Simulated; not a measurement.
**What uniaxial strain ε_zz = −0.60 % does to MgTe**

Consider MgTe in the wurtzite structure (space group P6_3mc, No. 186; a = 4.609 Å, c = 7.500 Å). Axes: x lies along a and z along c of the hexagonal cell.

Now apply this change: the cell is compressed by 0.60 % along z with no lateral relaxation, atoms relaxed at fixed cell.

Calculations: Kohn–Sham DFT with the PBE functional, run with PAW and 420 eV plane waves, no SOC. k-mesh 8×8×5 (Γ-centred); smearing 0.05 eV (Fermi–Dirac).

The volume per atom decreases by 0.207 Å³ to 34.29 Å³ and the space group remains P6_3mc (No. 186). The shortest interatomic distance shrinks by 0.005 Å, from 2.818 Å to 2.813 Å and the energy hardly moves. The pressure (mean of the normal stresses, compression positive) grows by 0.21 GPa, from -0.01 GPa to 0.20 GPa and the band gap hardly moves (from 2.37 eV unstrained to 2.38 eV strained) (an upper bound: an edge found on the path is not a true extremum; the base alone). The stress (xx, yy, zz, yz, xz, xy; compression positive) comes out as (0.13, 0.13, 0.33, 0.00, 0.00, 0.00) GPa.

Final structure:

```
CELL_PARAMETERS angstrom
      4.60888     0.00000     0.00000
     -2.30444     3.99141     0.00000
      0.00000     0.00000     7.45508
ATOMIC_POSITIONS crystal
  Mg 0.33333 0.66667 0.99918
  Mg 0.66667 0.33333 0.49918
  Te 0.33333 0.66667 0.37682
  Te 0.66667 0.33333 0.87682
```

With Te present, leaving out spin-orbit coupling can change the band edges. Whether these cells are dynamically stable was not tested.
